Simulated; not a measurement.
Start of a relaxation of (BP)6/(BAs)6 zinc blende (001) superlattice on BAs:

```yaml
crystal:
  lattice:
    - [3.40104, 0.00000, 0.00000]
    - [0.00000, 3.40104, 0.00000]
    - [0.00000, 0.00000, 27.52742]
  atoms:
    - { symbol: B, position: [0.00000, 0.00000, 0.00000] }
    - { symbol: P, position: [0.50000, 0.00000, 0.03966] }
    - { symbol: B, position: [0.50000, 0.50000, 0.07932] }
    - { symbol: P, position: [0.00000, 0.50000, 0.11898] }
    - { symbol: B, position: [0.00000, 0.00000, 0.15864] }
    - { symbol: P, position: [0.50000, 0.00000, 0.19830] }
    - { symbol: B, position: [0.50000, 0.50000, 0.23796] }
    - { symbol: P, position: [0.00000, 0.50000, 0.27762] }
    - { symbol: B, position: [0.00000, 0.00000, 0.31728] }
    - { symbol: P, position: [0.50000, 0.00000, 0.35694] }
    - { symbol: B, position: [0.50000, 0.50000, 0.39660] }
    - { symbol: P, position: [0.00000, 0.50000, 0.43626] }
    - { symbol: B, position: [0.00000, 0.00000, 0.47592] }
    - { symbol: As, position: [0.50000, 0.00000, 0.51959] }
    - { symbol: B, position: [0.50000, 0.50000, 0.56327] }
    - { symbol: As, position: [0.00000, 0.50000, 0.60694] }
    - { symbol: B, position: [0.00000, 0.00000, 0.65061] }
    - { symbol: As, position: [0.50000, 0.00000, 0.69429] }
    - { symbol: B, position: [0.50000, 0.50000, 0.73796] }
    - { symbol: As, position: [0.00000, 0.50000, 0.78163] }
    - { symbol: B, position: [0.00000, 0.00000, 0.82531] }
    - { symbol: As, position: [0.50000, 0.00000, 0.86898] }
    - { symbol: B, position: [0.50000, 0.50000, 0.91265] }
    - { symbol: As, position: [0.00000, 0.50000, 0.95633] }
```

All values below come from PBE (plane waves to 420 eV, PAW). Scalar-relativistic, without spin–orbit coupling. Its k-point mesh 7×7×1, Fermi–Dirac width 0.01 eV.

Held fixed: cell quantities a, b, angles; free forces relaxed under 0.02 eV/Å.

Q: What does it relax into, and how much energy is released?

A: The energy falls by 0.027 eV, and the end has space group P-4m2, which the start had and the run cannot lower.

```yaml
crystal:
  lattice:
    - [3.40104, 0.00000, 0.00000]
    - [0.00000, 3.40104, 0.00000]
    - [0.00000, 0.00000, 27.72445]
  atoms:
    - { symbol: B, position: [0.00000, 0.00000, 0.99852] }
    - { symbol: P, position: [0.50000, 0.00000, 0.03799] }
    - { symbol: B, position: [0.50000, 0.50000, 0.07801] }
    - { symbol: P, position: [0.00000, 0.50000, 0.11800] }
    - { symbol: B, position: [0.00000, 0.00000, 0.15799] }
    - { symbol: P, position: [0.50000, 0.00000, 0.19797] }
    - { symbol: B, position: [0.50000, 0.50000, 0.23796] }
    - { symbol: P, position: [0.00000, 0.50000, 0.27795] }
    - { symbol: B, position: [0.00000, 0.00000, 0.31793] }
    - { symbol: P, position: [0.50000, 0.00000, 0.35792] }
    - { symbol: B, position: [0.50000, 0.50000, 0.39791] }
    - { symbol: P, position: [0.00000, 0.50000, 0.43793] }
    - { symbol: B, position: [0.00000, 0.00000, 0.47740] }
    - { symbol: As, position: [0.50000, 0.00000, 0.52124] }
    - { symbol: B, position: [0.50000, 0.50000, 0.56454] }
    - { symbol: As, position: [0.00000, 0.50000, 0.60790] }
    - { symbol: B, position: [0.00000, 0.00000, 0.65125] }
    - { symbol: As, position: [0.50000, 0.00000, 0.69461] }
    - { symbol: B, position: [0.50000, 0.50000, 0.73796] }
    - { symbol: As, position: [0.00000, 0.50000, 0.78131] }
    - { symbol: B, position: [0.00000, 0.00000, 0.82467] }
    - { symbol: As, position: [0.50000, 0.00000, 0.86802] }
    - { symbol: B, position: [0.50000, 0.50000, 0.91138] }
    - { symbol: As, position: [0.00000, 0.50000, 0.95468] }
```
